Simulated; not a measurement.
Starting geometry of a relaxation of a model of amorphous Si31O62 on 4H silicon carbide (0001), as a machine-learned potential (CHGNet) left it. It is a model cell: composition and starting density were chosen by hand.

```xyz
213
Lattice="9.2823 0.0000 0.0000 0.0000 10.7182 0.0000 0.0000 0.0000 26.8727" Properties=species:S:1:pos:R:3 pbc="T T T"
C      9.2663     1.8140     0.4117
C      1.5207     4.5007     0.1596
C      9.2707     7.1386     0.5179
C      1.4732     9.8291     0.1764
C      3.1312     1.8028     0.1300
C      4.6100     4.5358     0.6049
C      3.0369     7.1891     0.5273
C      4.7127     9.8142     0.3831
C      6.1709     1.8664     0.5557
C      7.6383     4.5128     0.1526
C      6.1681     7.2906     0.3917
C      7.6390     9.8110     0.3894
C      9.2605     0.0146     2.8033
C      1.5634     2.7053     2.7194
C      9.2669     5.3372     2.7738
C      1.5252     8.1095     2.8730
C      3.0737     0.0245     2.7135
C      4.5984     2.6757     2.8766
C      3.0377     5.3780     2.8785
C      4.6396     8.0663     2.9482
C      6.1779     0.0121     2.9493
C      7.7241     2.7378     2.8352
C      6.2029     5.3965     2.8351
C      7.7128     8.0631     2.9507
C      1.5495     0.9069     5.2947
C      0.0013     3.5720     5.3338
C      1.5242     6.2611     5.3395
C      9.2774     8.9558     5.3785
C      4.6207     0.9135     5.3816
C      3.0835     3.5740     5.3554
C      4.6385     6.2616     5.3706
C      3.0848     8.9649     5.3699
C      7.7327     0.9233     5.3727
C      6.1788     3.5870     5.3624
C      7.7319     6.2488     5.3736
C      6.1858     8.9600     5.4255
C      0.0068     0.0152     7.8628
C      1.5510     2.6679     7.8751
C      9.2677     5.3364     7.8801
C      1.5512     8.0358     7.8612
C      3.0944     0.0146     7.9120
C      4.6380     2.6777     7.9309
C      3.1017     5.3500     7.8592
C      4.6477     8.0557     7.8982
C      6.1751     0.0231     7.9260
C      7.7170     2.6777     7.9255
C      6.1858     5.3576     7.9175
C      7.7389     8.0413     7.8909
C      0.0208     1.8040    10.4267
C      1.5330     4.4603    10.3745
C      0.0241     7.1217    10.3757
C      1.5610     9.8010    10.4049
C      3.0844     1.8267    10.5124
C      4.6753     4.4431    10.4709
C      3.0965     7.1437    10.3772
C      4.6289     9.8576    10.5024
C      6.1604     1.7341    10.5653
C      7.7249     4.4268    10.5280
C      6.2369     7.1302    10.4467
C      7.7236     9.8207    10.3815
Si     9.1910     0.0562     0.8773
Si     1.5153     2.6661     0.7787
Si     9.2280     5.3942     0.8465
Si     1.5054     8.0365     0.9478
Si     3.1235    10.6893     0.7903
Si     4.6537     2.7606     0.9570
Si     3.0798     5.4215     0.9585
Si     4.5268     8.0244     1.0712
Si     6.1770     0.1490     1.0739
Si     7.7284     2.7042     0.9027
Si     6.1190     5.4700     0.9121
Si     7.8091     8.0184     1.0767
Si     1.5352     0.9227     3.3646
Si     0.0180     3.5692     3.4106
Si     1.4986     6.2940     3.4222
Si     9.2675     8.9794     3.4818
Si     4.5973     0.9020     3.4680
Si     3.0679     3.5898     3.4424
Si     4.6240     6.2453     3.4624
Si     3.0751     8.9852     3.4597
Si     7.7382     0.9475     3.4608
Si     6.1621     3.5949     3.4350
Si     7.7474     6.2454     3.4666
Si     6.1779     8.9548     3.5325
Si     0.0058     0.0300     5.9614
Si     1.5434     2.6753     5.9666
Si     9.2774     5.3484     5.9774
Si     1.5419     8.0457     5.9642
Si     3.0790     0.0255     6.0007
Si     4.6363     2.6974     6.0162
Si     3.0816     5.3652     5.9576
Si     4.6314     8.0562     5.9944
Si     6.1802     0.0394     6.0178
Si     7.7259     2.7039     6.0091
Si     6.1806     5.3665     6.0063
Si     7.7342     8.0441     5.9950
Si     0.0033     1.7946     8.4969
Si     1.5486     4.4562     8.4592
Si     0.0064     7.1307     8.4629
Si     1.5464     9.8237     8.4728
Si     3.0885     1.8011     8.5645
Si     4.6467     4.4596     8.5269
Si     3.1006     7.1395     8.4443
Si     4.6376     9.8456     8.5443
Si     6.1718     1.7843     8.6058
Si     7.7228     4.4525     8.5693
Si     6.1961     7.1447     8.5068
Si     7.7328     9.8413     8.4704
Si     0.0076    10.7104    10.9065
Si     1.5380     2.7433    11.0774
Si     9.2786     5.3621    10.9697
Si     1.5497     8.0110    10.9582
Si     3.0294     0.0467    11.0258
Si     4.6307     2.6778    11.1302
Si     3.0966     5.3421    10.8919
Si     4.6593     8.0364    10.8899
Si     6.2187    10.6206    11.1380
Si     7.7324     2.5816    11.0450
Si     6.1998     5.3685    11.0760
Si     7.8197     8.0419    10.9410
Si     1.8823    10.0282    24.2876
Si     2.1794     8.4273    20.1779
Si     2.7111     7.6592    13.7830
Si     3.1479     6.3885    22.4218
Si     7.0640     8.9597    13.6055
Si     7.6717     4.8493    24.1663
Si     7.6529     0.7781    20.5979
Si     6.1891     8.9775    26.3858
Si     5.7867     5.2008    21.8210
Si     2.9695     1.9469    24.0870
Si     2.7159     0.7402    19.6327
Si     4.8441     2.3805    14.3604
Si     7.8710     2.4019    14.2776
Si     6.1176     5.2782    18.7666
Si     7.0369     7.5636    23.1389
Si     1.8762     5.7570    16.0432
Si     0.6939     4.2193    13.6156
Si     4.6049     4.5947    16.3134
Si     4.5488     8.0662    18.3122
Si     8.3091    10.5468    16.0002
Si     2.9562     8.8016    16.1001
Si     2.0663     0.0504    16.5641
Si     0.3035     2.8300    19.4678
Si     4.4830     8.9414    23.4464
Si     2.9932     0.1119    14.2782
Si     6.7623    10.2914    18.7240
Si     1.4104     4.5531    24.0790
Si     0.0980     9.2382    21.8140
Si     9.1176     4.7722    18.1738
Si     5.4596     6.3426    13.9361
Si     4.8140     0.7477    21.8114
O      6.3770     2.6218    14.8389
O      6.0938     4.6978    20.2951
O      4.1703     5.1644    22.0582
O      1.1268     9.6046    25.6749
O      1.5888     1.9126    19.8222
O      1.7319     0.8924    23.9693
O      6.4047     1.0587    21.6444
O      7.6570     5.4758    18.2675
O      1.6203     7.9235    12.6706
O      4.0714     1.2356    20.4223
O      1.7646     4.8035    25.6638
O      6.2505     6.7755    21.9461
O      5.3907     9.3344    18.8844
O      6.1699     5.4740    12.7762
O      3.4268     9.0572    14.3931
O      2.3952    10.0414    20.3950
O      4.2121     1.5687    23.0889
O      0.6608     5.6964    17.1013
O      5.9814     7.8584    14.1448
O      4.3773     8.2168    16.6843
O      4.0604     3.3199    15.4591
O      3.5337     1.9732    25.6317
O      8.4984     1.1646    15.1036
O      5.3119     6.6973    18.7232
O      5.5345     5.5547    15.3667
O      1.4195     3.0201    12.7725
O      4.4412     0.8208    14.6215
O      2.0937     7.3570    15.4102
O      8.2886     2.2592    20.2760
O      4.6074     9.8401    22.0795
O      0.5150     4.4961    19.6831
O      7.2775     4.2988    25.6638
O      7.8248     2.2332    12.6806
O      3.4879     9.7326    24.4537
O      2.8247     0.4844    18.0306
O      7.8976     9.3671    14.9494
O      0.5742     8.3450    20.4994
O      3.2596     5.4057    16.7913
O      4.5836     2.8079    12.8250
O      2.8336     7.2692    21.1043
O      6.0427     8.6407    23.9168
O      0.1132     5.3774    12.6454
O      0.4419    10.2774    16.7759
O      3.8861     7.4438    23.3979
O      1.7186     4.9245    14.6830
O      1.2674     9.2525    22.9775
O      9.1539     3.1278    17.8485
O      8.7876     3.6994    14.6091
O      1.8093     5.8452    23.1622
O      6.3779    10.2319    12.8184
O      5.4037     4.2554    17.6952
O      2.9498     8.0808    18.7713
O      8.1414     8.4676    22.4576
O      3.8421     6.5269    13.5806
O      7.1424    10.6850    17.1406
O      6.6033     4.3770    22.9924
O      2.7999     0.1034    12.6796
O      8.8767     0.0083    21.3995
O      7.6864     6.4912    24.1700
O      9.1298     4.2346    23.7996
O      2.3709     3.3534    23.5773
O      8.0332     8.1408    12.5983
```

The numbers are results of PBE, scalar-relativistic without spin-orbit coupling (plane waves to 420 eV, PAW), not measurements. Sampling: a 2×1×1 Γ-centred mesh; Fermi-Dirac width 0.05 eV; no spin polarisation. The cell may change along c alone.

Bonds are counted up to C-C 1.78 Å, C-Si 2.19 Å, C-O 1.70 Å, Si-Si 2.60 Å, Si-O 2.04 Å, O-O 1.58 Å. Two cations that share two anions don't count as bonded, nor two that share one unless they lie closer than C-C 1.63 Å, C-Si 2.00 Å, Si-Si 2.38 Å.

### Question
What does the relaxation do?

### Answer
The energy falls by 28 meV/atom in 20 steps, and the largest force component goes from 1.95 to 0.015 eV/Å. Self-consistency was reached. The volume changes by -1.0 %, to 2646.7 Å³ (the energy change holds a step of up to some meV/atom where a fresh plane-wave basis is taken at the new cell). Stress components of up to 1.6 GPa stay. Mean coordination at one set of cut-offs (metal atoms count anions alone where O, N, F or Cl are present; crystal and film together): C 3.92 to 3.92, Si 4.01 to 4.03, O 2.03 to 2.03. A later run seeded with moments kept them and lay lower, so this end isn't the lowest state found.

### Question
Which 12 atoms move most, and how (Å, apart from the cell's own change and a common shift)?

### Answer

```tsv
atom	dx	dy	dz
Si123	0.74	0.28	-0.66
Si146	0.32	-0.47	0.00
O179	-0.14	0.01	0.42
Si115	-0.02	0.04	-0.31
Si141	0.09	-0.29	0.04
O192	-0.01	0.04	0.29
Si109	-0.03	0.03	0.26
O211	-0.02	0.10	-0.22
O160	0.24	0.05	0.01
C6	-0.01	-0.02	-0.24
Si128	-0.02	-0.08	-0.20
O184	-0.05	0.19	0.07
```
